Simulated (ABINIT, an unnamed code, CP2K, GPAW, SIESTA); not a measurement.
## One structure in several programs: KTaO₃ (Pm-3m, 5 atoms in the cell)

Band-structure calculation.

```yaml
crystal:
  lattice:
    - [3.99488, 0.00000, 0.00000]
    - [0.00000, 3.99488, 0.00000]
    - [0.00000, 0.00000, 3.99488]
  atoms:
    - { symbol: K, position: [0.50000, 0.50000, 0.50000] }
    - { symbol: Ta, position: [0.00000, 0.00000, 0.00000] }
    - { symbol: O, position: [0.00000, 0.50000, 0.00000] }
    - { symbol: O, position: [0.50000, 0.00000, 0.00000] }
    - { symbol: O, position: [0.00000, 0.00000, 0.50000] }
```

Shared settings, as the unnamed code writes them: kpoints.mp_grid.grid = 6 6 6; scf.occupations.method = fixed. Potentials and cutoffs stand in the table.

```
code                                                                                                                            model  gap along the path (eV)  smallest direct gap (eV)       cutoff
------  -----------------------------------------------------------------------------------------------------------------------------  -----------------------  ------------------------  -----------
CP2K                                                       PBEsol, GPW, DZVP-MOLOPT-SR-GTH basis, GTH-PBE potentials (GTH_POTENTIALS)                     2.03                      2.81  grid 500 Ry
ABINIT                                                                             PBEsol, PAW (JTH v2.0 PBE PAW, files made for PBE)                     2.08                      2.70        24 Ha
GPAW                                                                            PBEsol, GPAW PAW datasets PBEsol (made by gpaw-setup)                     2.08                      2.71       950 eV
SIESTA  GGA PBEsol, numerical atomic orbitals TZP, PseudoDojo PBEsol standard norm-conserving potentials (rewritten from UPF to PSML)                     1.90                      2.50  grid 300 Ry
unnamed                                                                                               PBEsol, PAW files made with PBE                     2.13                      2.76       420 eV
```

On the unnamed code's run: spin-orbit coupling is off.

The spread over the programs that give each value: gap along the path within 0.23 eV; smallest direct gap within 0.31 eV.

CP2K and SIESTA use small atom-centred bases, whose incompleteness enters pressures, forces and empty levels differently from a plane-wave cutoff.

In the gap along the path, SIESTA stands apart from the plane-wave programs.

The starting cell comes from a database of computed structures (which also holds hypothetical and non-ambient phases and stackings), without a prior relaxation at this level.

Left out of this page: Quantum ESPRESSO, Elk and FLEUR (not drawn, or without a comparable value).

Keys are those of the unnamed code.
